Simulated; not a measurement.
Unnamed-code run on KNbO₃ (P4mm, 5 atoms in the cell): self-consistent single point.

Method: PBE0, PAW files made with PBE (plane waves; the unnamed code).

```xyz
5
Lattice="4.0130 0.0000 0.0000 0.0000 4.0130 0.0000 0.0000 0.0000 4.1103" Properties=species:S:1:pos:R:3 pbc="T T T"
K      2.0065     2.0065     2.0549
Nb     0.0000     0.0000     0.0613
O      2.0065     0.0000     4.0040
O      0.0000     2.0065     4.0040
O      0.0000     0.0000     1.9386
```

Reference input (self-consistent single point, DFT, PBE0, plane waves, PAW files made with PBE): basis.ecutwfc = 30.9 Ry; kpoints.mp_grid.grid = 4 4 4; kpoints.mp_grid.shift = 0.5 0.5 0.5; hamiltonian.xc = pbe0; hamiltonian.pseudopotentials = {kind: paw} (the program's default PAW files); scf.occupations.method = fixed. This run's input differs from it in these lines:

Unnamed-code input:
```diff
@@ -15,3 +15,3 @@
 kpoints:
-  mp_grid: { grid: [4, 4, 4], shift: [0.5, 0.5, 0.5] }
+  mp_grid: { grid: [5, 5, 5], shift: [0.5, 0.5, 0.5] }
 hamiltonian:
```

Output, abridged:

```
   [... inner SCF lines left out ...]
SCF 1 stopped early in 6 iterations: F = -7797.620168 eV  dr2 = 3.51e-4
Functional: x = 0.75 pbe(κ = 0.804, μ = 0.2195149727645171) + 0.25 exact, c = pbe(β = 0.06672455060314922)
Exchange kernel: α = 0.2500, full range, Wigner–Seitz truncation, v(0) = 14019.2645 eV·Å³, q-mesh 5×5×5, nearest image of the exchange supercell L = 20.06 Å, …
SCF 2 stopped early in 7 iterations: F = -7800.041280 eV  dr2 = 4.47e-6
hybrid outer 1: dexx = +3.116e-2 eV, tail = 4.62e-5 eV
   [... lines left out ...]
hybrid outer 2: dexx = +1.109e-6 eV, tail = 1.33e-8 eV, Δε = 2.99e-3 eV (about 5.75e-5 eV left of the loop's levels), ΔF = 1.44e-2 eV/Å (tail 1.31e-3)
Exchange kernel: α = 0.2500, full range, Wigner–Seitz truncation, v(0) = 14019.2645 eV·Å³, q-mesh 5×5×5, nearest image of the exchange supercell L = 20.06 Å, …
SCF 4 converged in 2 iterations: F = -7800.041128 eV  dr2 = 2.15e-10
hybrid outer 3: dexx = +5.915e-10 eV, tail = 4.84e-10 eV, Δε = 4.64e-5 eV (about 8.96e-6 eV left of the loop's levels), ΔF = 1.41e-4 eV/Å (tail 2.33e-4)
hybrid SCF converged: 3 outer / 16 inner (+6 warm-up), last move |dexx| = 5.92e-10 eV, tail = 4.84e-10 eV
Stability not checked (fock_operator)
Free energy (F): -7800.041128 eV
Frozen-core exchange: fock
Internal energy: -7800.041128 eV  (E = F + TS)
E sigma→0 (E₀):  -7800.041128 eV
Fermi energy:    6.581032 eV
--- Forces (eV/Å), atoms counted from 1 ---
  atom   1  K     -0.00000000    -0.00000000     0.00283439
  atom   2  Nb     0.00000000    -0.00000000     0.59822007
  atom   3  O      0.00000000     0.00000000     0.15461633
  atom   4  O      0.00000000     0.00000000     0.15461633
  atom   5  O     -0.00000000    -0.00000000    -0.91025936
--- Stress (GPa, compression-positive) ---
       -6.550789       0.000000      -0.000000
        0.000000      -6.550789       0.000000
       -0.000000       0.000000      -6.673028
  P = ⅓ Tr σ = -6.5915 GPa (-65.915 kbar)
  The stress holds the Pulay correction. Without it, at fixed plane waves, as pw.x and ABINIT print it: P = -6.7814 GPa
```

The run converged, with 22 iterations in all over 4 SCF loops. Against the reference run the free energy rises by 1.2 meV/atom, the pressure stays at -6.59 GPa, the largest force goes from 0.894 to 0.910 eV/Å and the gap on the mesh goes from 4.599 to 4.105 eV.

The starting cell comes from a database of computed structures (which also holds hypothetical and non-ambient phases and stackings), without a prior relaxation at this level. With a pressure of about -7 GPa the cell is away from its equilibrium volume at this level. The unnamed code's pressure includes its estimate of the finite-basis (Pulay) stress. The shifted mesh does not hold Γ, so a gap read on it misses any band edge there.

Cost on one core of a shared machine: roughly 2 min.
